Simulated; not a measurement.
Start of a relaxation of fcc Cu (0 0 1) on polar orthorhombic HfO2 (1 0 0) (film strained to the substrate, faces as cut), prepared with a machine-learned potential:

```
CELL_PARAMETERS angstrom
      5.10122     0.00000     0.02451
      0.00000     5.06908    -0.00510
      0.98199     2.08647    25.44495
ATOMIC_POSITIONS crystal
  Hf 0.29729 0.21340 0.08606
  Hf 0.77119 0.15267 0.17832
  Hf 0.82289 0.66808 0.07986
  Hf 0.26240 0.62091 0.19358
  O  0.11772 0.95863 0.15447
  O  0.63735 0.99398 0.10489
  O  0.60326 0.82124 0.21404
  O  0.13520 0.90839 0.04952
  O  0.55407 0.48002 0.04004
  O  0.05311 0.41701 0.02973
  O  0.03923 0.44749 0.13155
  O  0.53227 0.44084 0.14216
  Hf 0.23457 0.11074 0.29755
  Hf 0.71666 0.07235 0.38744
  Hf 0.73826 0.58474 0.28355
  Hf 0.21761 0.53924 0.40269
  O  0.06747 0.87201 0.36641
  O  0.57732 0.89605 0.31962
  O  0.55241 0.73546 0.42671
  O  0.09114 0.79952 0.26090
  O  0.49083 0.33789 0.24512
  O  0.99449 0.33684 0.23256
  O  0.96924 0.35676 0.33568
  O  0.46742 0.35849 0.34817
  Hf 0.22732 0.01977 0.50081
  Hf 0.70000 0.47524 0.49493
  O  0.52204 0.77625 0.53227
  O  0.04979 0.69299 0.47606
  O  0.46575 0.24343 0.44871
  O  0.96464 0.24893 0.43831
  O  0.92753 0.19655 0.54009
  O  0.41911 0.27822 0.54891
  Cu 0.27208 0.42739 0.68318
  Cu 0.76870 0.42929 0.68257
  Cu 0.27276 0.92795 0.68284
  Cu 0.76915 0.93016 0.68510
  Cu 0.01490 0.72942 0.61459
  Cu 0.51456 0.67872 0.60969
  Cu 0.07453 0.23583 0.61007
  Cu 0.58202 0.16994 0.61301
  Cu 0.23646 0.36996 0.82763
  Cu 0.73774 0.36980 0.82720
  Cu 0.23691 0.86742 0.82695
  Cu 0.73743 0.86622 0.82741
  Cu 0.00563 0.64717 0.75496
  Cu 0.50405 0.64683 0.75562
  Cu 0.00552 0.14851 0.75565
  Cu 0.50368 0.14864 0.75585
  Cu 0.21125 0.27558 0.96600
  Cu 0.71187 0.32277 0.97399
  Cu 0.19856 0.77559 0.97742
  Cu 0.69586 0.83132 0.96740
  Cu 0.97087 0.59033 0.89996
  Cu 0.46710 0.59238 0.90025
  Cu 0.96612 0.08667 0.89874
  Cu 0.46670 0.09225 0.89887
```

Method: PBE (plane waves to 420 eV, PAW). Scalar-relativistic, without spin–orbit coupling; the runs are not spin-polarised. Its k-point mesh 5×5×1, Fermi–Dirac width 0.05 eV.

Held fixed: cell quantities a, b, gamma; free forces relaxed under 0.04 eV/Å.

Question: What does it relax into, and how much energy is released?

Answer: The energy falls by 0.448 eV, and the end has space group P1.

```
CELL_PARAMETERS angstrom
      5.10016    -0.00028     0.10666
     -0.00057     5.06893     0.03955
      1.39133     2.31048    25.47484
ATOMIC_POSITIONS crystal
  Hf 0.33511 0.23647 0.08520
  Hf 0.79897 0.16827 0.17827
  Hf 0.86158 0.68803 0.07946
  Hf 0.29100 0.63401 0.19293
  O  0.15418 0.97785 0.15435
  O  0.67512 0.01833 0.10365
  O  0.63756 0.82389 0.21282
  O  0.17419 0.93418 0.04935
  O  0.60218 0.51671 0.03425
  O  0.10104 0.44672 0.03093
  O  0.07474 0.46727 0.13186
  O  0.56821 0.46089 0.13983
  Hf 0.25026 0.11365 0.29683
  Hf 0.71850 0.06642 0.38739
  Hf 0.75531 0.58504 0.28342
  Hf 0.21505 0.53286 0.40215
  O  0.07798 0.87426 0.36644
  O  0.59598 0.89948 0.31850
  O  0.54965 0.72506 0.42608
  O  0.11785 0.79988 0.26108
  O  0.51892 0.33883 0.24326
  O  0.02288 0.33989 0.23279
  O  0.98395 0.36057 0.33599
  O  0.47978 0.35919 0.34719
  Hf 0.20651 0.00783 0.50112
  Hf 0.68100 0.46094 0.49562
  O  0.49626 0.76226 0.53265
  O  0.03420 0.68167 0.47605
  O  0.45640 0.23270 0.44879
  O  0.95725 0.24010 0.43852
  O  0.89677 0.17672 0.54048
  O  0.38503 0.26203 0.55024
  Cu 0.27003 0.42762 0.68300
  Cu 0.76625 0.42831 0.68359
  Cu 0.27041 0.93239 0.68368
  Cu 0.76584 0.93173 0.68420
  Cu 0.02981 0.71704 0.61764
  Cu 0.53223 0.71516 0.60808
  Cu 0.06119 0.22849 0.60762
  Cu 0.56627 0.20878 0.61333
  Cu 0.21284 0.35586 0.82838
  Cu 0.71431 0.35833 0.82806
  Cu 0.21374 0.85896 0.82799
  Cu 0.71397 0.85746 0.82757
  Cu 0.99224 0.64358 0.75578
  Cu 0.48963 0.64295 0.75588
  Cu 0.99124 0.14402 0.75615
  Cu 0.49055 0.14428 0.75655
  Cu 0.15950 0.27589 0.96836
  Cu 0.66409 0.28851 0.97259
  Cu 0.16489 0.78665 0.97676
  Cu 0.65674 0.79064 0.97136
  Cu 0.93856 0.57491 0.89986
  Cu 0.43557 0.57343 0.89945
  Cu 0.93239 0.06768 0.90124
  Cu 0.43836 0.06961 0.90107
```
